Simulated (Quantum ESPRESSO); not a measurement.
A relaxation of the atoms of rock-salt SrTe (2 atoms in the cell; one starts off its site, which lowers the symmetry from Fm-3m to I4mm) with Quantum ESPRESSO.

Method of the run: LDA (PZ), GBRV 1.5 ultrasoft (LDA) pseudopotentials (plane waves; Quantum ESPRESSO 7.5).

The input file:

```fortran
&control
  calculation = 'relax'
  prefix = 'srte'
  outdir = './work'
  pseudo_dir = './'
  forc_conv_thr = 7.8e-04
/
&system
  ibrav = 0
  nat = 2
  ntyp = 2
  ecutwfc = 40
  ecutrho = 200
  occupations = 'smearing'
  smearing = 'fd'
  degauss = 0.0036749
/
&electrons
  conv_thr = 1.0e-11
  mixing_beta = 0.3
/
&ions
/
ATOMIC_SPECIES
Sr    87.6200  sr_lda_v1.uspp.F.UPF
Te   127.6000  te_lda_v1.uspp.F.UPF
CELL_PARAMETERS angstrom
   0.000000000     3.339990000     3.339990000
   3.339990000     0.000000000     3.339990000
   3.339990000     3.339990000     0.000000000
ATOMIC_POSITIONS crystal
Sr    0.022455000    0.022455000   -0.022455000
Te    0.500000000    0.500000000    0.500000000
K_POINTS automatic
7 7 7  0 0 0
```

Output, abridged:

```
     Self-consistent Calculation

     iteration #  1     ecut=    40.00 Ry     beta= 0.30

     Threshold (ethr) on eigenvalues was too large:
     Diagonalizing with lowered threshold

     negative rho (up, down):  6.457E-02 0.000E+00

     total energy              =     -97.00423220 Ry
     estimated scf accuracy    <       0.08644274 Ry

     iteration #  2     ecut=    40.00 Ry     beta= 0.30

     negative rho (up, down):  6.529E-02 0.000E+00

     total energy              =     -97.00370112 Ry
     estimated scf accuracy    <       0.01653632 Ry

     iteration #  3     ecut=    40.00 Ry     beta= 0.30

     negative rho (up, down):  6.619E-02 0.000E+00

     total energy              =     -97.00693001 Ry
     estimated scf accuracy    <       0.00167052 Ry

   [... 8 blocks of this kind left out ...]

     iteration # 12     ecut=    40.00 Ry     beta= 0.30

     negative rho (up, down):  6.635E-02 0.000E+00

     total energy              =     -97.00714422 Ry
     estimated scf accuracy    <          2.3E-11 Ry

     iteration # 13     ecut=    40.00 Ry     beta= 0.30

     negative rho (up, down):  6.635E-02 0.000E+00
     End of self-consistent calculation

     the Fermi energy is     5.9642 ev

!    total energy              =     -97.00714422 Ry
     estimated scf accuracy    <          2.1E-12 Ry
     smearing contrib. (-TS)   =      -0.00000000 Ry
     internal energy E=F+TS    =     -97.00714422 Ry

     convergence has been achieved in  13 iterations

     negative rho (up, down):  6.635E-02 0.000E+00

     Forces acting on atoms (cartesian axes, Ry/au):

     atom    1 type  1   force =     0.00000000   -0.00000000   -0.01376366
     atom    2 type  2   force =    -0.00000000    0.00000000    0.01376366

     Total force =     0.019465     Total SCF correction =     0.000001

     BFGS Geometry Optimization
     Energy error            =      3.8E-04 Ry
     Gradient error          =      1.4E-02 Ry/Bohr

   [... lines left out ...]
     the Fermi energy is     5.9616 ev
!    total energy              =     -97.00902130 Ry
     Total force =     0.000009     Total SCF correction =     0.000000
     bfgs converged in   7 scf cycles and   6 bfgs steps
   [... lines left out ...]
     (criteria: energy <  1.0E-04 Ry, force <  7.8E-04 Ry/Bohr)

     End of BFGS Geometry Optimization

     Final energy             =     -97.0090212981 Ry

     File ./work/srte.bfgs deleted, as requested
Begin final coordinates

ATOMIC_POSITIONS (crystal)
Sr               0.0112325853        0.0112325853       -0.0112325853
Te               0.5112224147        0.5112224147        0.4887775853
End final coordinates

   JOB DONE.
```

The run converged.  The full log also holds: “c_bands:  1 eigenvalues not converged”. The full log also holds: “WARNING: bfgs curvature condition failed, Theta= 0.897”.

Summary of the result:
| Item | Value |
|---|---|
| Free energy E − TS | -1319.8750 eV |
| Top of the valence band (on the code's own zero) | 5.16 eV |
| Gap on the k-point mesh | 1.64 eV |
| Relaxation steps | 6 |

The starting cell has typed, rounded lattice constants, without a prior relaxation at this level. Its lattice was rescaled by up to half a per cent. For this run, on top of that: one atom moved by 0.15 angstrom. Spin-orbit coupling is off. The cell is held fixed, and the atoms return to the rock-salt arrangement.

Cost on one core of a shared machine: roughly 2 min.
